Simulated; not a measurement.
Start of a relaxation of In(P,As,Sb) alloy cell In16As7P3Sb6 (zinc blende start), prepared with a machine-learned potential:

```xyz
32
Lattice="-6.3116 6.3114 6.3120 6.3116 -6.3108 6.3114 6.3126 6.3118 -6.3114" Properties=species:S:1:pos:R:3 pbc="T T T"
In     6.3562     3.0264    -2.9890
In     6.1658     0.1263     0.0236
In     6.2139    -3.2198     3.0673
In     3.2030     6.5404    -3.0854
In     0.0584     0.2245     0.0512
In     3.1526     2.8752    -0.0047
In     2.9882    -0.0772     3.0032
In     6.4266     3.0919     3.0582
In     3.1514    -3.1234     6.3006
In     0.0052     6.2765     0.1965
In    -0.0855     2.9807     3.0705
In     3.1535     6.4900     3.1629
In     0.0394     0.1274     6.1546
In     3.0509     3.0898     6.4176
In    -3.0000     6.4411     3.1232
In    -2.9977     3.0261     6.3433
As     1.5750    -1.5831     4.7312
As     7.9412     1.5405     1.4751
Sb     1.6022     4.6866    -1.5855
P     -1.5315     1.6175     4.7377
P      1.5709     1.5965     1.6191
Sb     4.7120     4.7638     1.4727
Sb     4.6895     1.4806     4.6911
Sb    -4.6314     4.7806     4.7784
As    -1.6084     4.6657     1.6353
As     1.5825     7.9764     1.5851
Sb     1.4525     4.7445     4.6886
As     4.7286    -4.6682     4.7716
As     1.5240     1.4886     7.9369
Sb     4.8048     4.7622    -4.6559
P      4.7490     1.5671    -1.5820
As     4.7070    -1.5675     1.5498
```

All values below come from PBE (plane waves to 420 eV, PAW). Spin–orbit coupling is left out. Its k-point mesh 3×3×3, Fermi–Dirac width 0.01 eV.

Held fixed: nothing of the cell; free forces relaxed under 0.03 eV/Å.

**Question.** What does it relax into, and how much energy is released?

**Answer.** The energy falls by 0.242 eV, and the end has space group P1.

```xyz
32
Lattice="-6.3011 6.3156 6.3083 6.3047 -6.3151 6.3114 6.3065 6.3205 -6.3078" Properties=species:S:1:pos:R:3 pbc="T T T"
In     6.3306     3.0717    -3.0045
In     6.1926     0.0760     0.0396
In     6.2380    -3.1764     3.0730
In     3.1876     6.5019    -3.0934
In     0.0186     0.1580     0.0063
In     3.1393     2.9397    -0.0050
In     3.0152    -0.0832     3.0296
In     6.3855     3.1170     3.0910
In     3.1488    -3.0877     6.3016
In     0.0292     6.2825     0.1803
In    -0.0519     3.0353     3.0753
In     3.1790     6.4398     3.1895
In     0.0375     0.0816     6.1660
In     3.0750     3.1190     6.3883
In    -3.0287     6.4021     3.1317
In    -3.0326     3.0616     6.3227
As     1.5717    -1.5854     4.7186
As     7.9132     1.5979     1.5229
Sb     1.5897     4.7154    -1.5705
P     -1.5316     1.6099     4.7137
P      1.5501     1.5502     1.5700
Sb     4.7269     4.7510     1.5076
Sb     4.7029     1.4994     4.7213
Sb    -4.6563     4.7625     4.7452
As    -1.5829     4.7057     1.6109
As     1.6063     7.9335     1.6299
Sb     1.5060     4.7475     4.7155
As     4.7237    -4.6491     4.7460
As     1.5487     1.5400     7.8947
Sb     4.7598     4.7658    -4.6687
P      4.7374     1.5548    -1.5567
As     4.6923    -1.5862     1.5505
```
